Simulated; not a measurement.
## Antifluorite Rb2S

The numbers are results of LC-ωPBE (plane waves, PAW), not measurements.

Numerical settings: plane-wave cutoff 460 eV, 6×6×6 k mesh, Fermi–Dirac smearing 0.01 eV, scalar-relativistic PAW data made under PBE.

Cell (relaxed at this level):

```cif
data_Rb8S4
_chemical_formula_sum 'Rb8 S4'
_space_group_name_H-M_alt 'Fm-3m'
_space_group_IT_number 225
_space_group_name_Hall '-F 4 2 3'
_cell_length_a 7.73998
_cell_length_b 7.73998
_cell_length_c 7.73998
_cell_angle_alpha 90.000
_cell_angle_beta 90.000
_cell_angle_gamma 90.000
loop_
_atom_site_label
_atom_site_type_symbol
_atom_site_symmetry_multiplicity
_atom_site_Wyckoff_symbol
_atom_site_fract_x
_atom_site_fract_y
_atom_site_fract_z
_atom_site_occupancy
Rb1 Rb 8 c 0.25000 0.25000 0.25000 1
S1 S 4 a 0.00000 0.00000 0.00000 1
```
(The calculation used a cell of 3 atoms; values per cell refer to that cell.)

For antifluorite Rb2S, the bulk modulus is 18.1 GPa. The band gap comes out as 7.79 eV (on the SCF k mesh). The smallest direct gap on the k points sampled comes out as 8.21 eV and the pressure derivative B′ of the bulk modulus comes out as 4.5.

Spin–orbit coupling is not included.

Computed values are for the static lattice.

It cost very roughly 28 core-minutes of CPU time.
